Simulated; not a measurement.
zinc blende InSb, (001) cell, strained to InSb +1.0% (held in plane at the lattice of InSb strained by +1 %): strain +1.09 and +1.09 % in plane, -1.29 % along the normal after relaxing.

```
CELL_PARAMETERS angstrom
      4.74343     0.00000     0.00000
      0.00000     4.74343     0.00000
      0.00000     0.00000     6.55066
ATOMIC_POSITIONS crystal
  In 0.00000 0.00000 0.00000
  Sb 0.50000 0.00000 0.25000
  In 0.50000 0.50000 0.50000
  Sb 0.00000 0.50000 0.75000
```

Methods: PBE (plane waves to 420 eV, PAW); r2SCAN (plane waves to 500 eV, PAW); HSE06 (plane waves to 420 eV, PAW). Geometries and values that name no level are of the first. No spin–orbit coupling; with elements this heavy it can move edges by tenths of an eV. Its k-point mesh 7×7×5, Fermi–Dirac width 0.01 eV. HSE06 ran on meshes of its own (4×4×3); its edges and gaps are taken over the mesh and over extra points off it, mostly where PBE has its edges.

All levels ran on one geometry.

```tsv
level	mesh	gap (eV)	valence edge over the mean potential (eV)	conduction edge (eV)
PBE	7×7×5	under 0.05	–	–
r2SCAN	7×7×5	under 0.05	–	–
HSE06	4×4×3	[?]	–	–
```

Question: Some entries are withheld; supply them.

Answer: 
- HSE06, gap (eV): under 0.05
